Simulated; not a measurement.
# Converging the k-point mesh: a (001) slab of W2C (cut from a parent of space group no. 164; 6 atoms in the cell)

```xyz
6
Lattice="3.0608 0.0000 0.0000 -1.5304 2.6508 0.0000 0.0000 0.0000 21.0308" Properties=species:S:1:pos:R:3 pbc="T T T"
W      0.0000     1.7672     7.0000
W      1.5304     0.8836     9.3664
C      0.0000     0.0000     8.1832
W      0.0000     1.7672    11.6644
W      1.5304     0.8836    14.0308
C      0.0000     0.0000    12.8476
```

Method of the run: PBE (plane waves, PAW).

Base settings: basis.ecutwfc = 420 eV; kpoints.mp_grid.grid = 11 11 1; hamiltonian.xc = pbe; hamiltonian.pseudopotentials = {kind: paw} (the program's default PAW files); scf.occupations.method = fermi_dirac; scf.occupations.width = 0.1 eV.

Only quantities that move along the ladder and can be compared are tabulated.

The count of work is k-points × plane waves × bands × iterations; it is no time. 

The starting cell comes from a database of computed structures (which also holds hypothetical and non-ambient phases and stackings), without a prior relaxation at this level. The slab is cut from that crystal, and its faces are unrelaxed. Its lattice was rescaled by up to half a per cent. Spin polarisation is off.

```tsv
kpoints.mp_grid.grid	free energy less the last step's (meV/atom)	largest difference of a force vector from the last step's (eV/Å)	count of work / last
2 2 1	610.12	1.377	0.022
3 3 1	158.32	1.152	0.033
4 4 1	45.47	0.709	0.039
5 5 1	17.07	0.569	0.049
6 6 1	-10.74	0.120	0.077
7 7 1	3.18	0.134	0.078
8 8 1	3.00	0.195	0.098
9 9 1	-1.01	0.183	0.12
11 11 1	-0.37	0.021	0.16
12 12 1	0.41	0.073	0.19
14 14 1	-0.47	0.023	0.24
17 17 1	-0.18	0.001	0.32
20 20 1	0.00	0.002	0.43
23 23 1	0.03	0.003	0.55
27 27 1	0.01	0.001	0.74
32 32 1	0.00	0.000	1.0
```

Coarsest kpoints.mp_grid.grid that holds the free energy within 5 meV/atom of the last step, with all finer ones: 7 7 1, at 0.078 of the last step's count of work; the step before is off by 11 meV/atom.

Coarsest kpoints.mp_grid.grid that holds the forces within 0.01 eV/Å of the last step, with all finer ones: 17 17 1, at 0.32 of the last step's count of work; the step before is off by 0.023 eV/Å.

Two neighbours can agree and both be off: 7 7 1 and 8 8 1 differ by 0.18 meV/atom in the free energy, yet lie about 3.0 meV/atom from the last step.

Keys are those of the program.
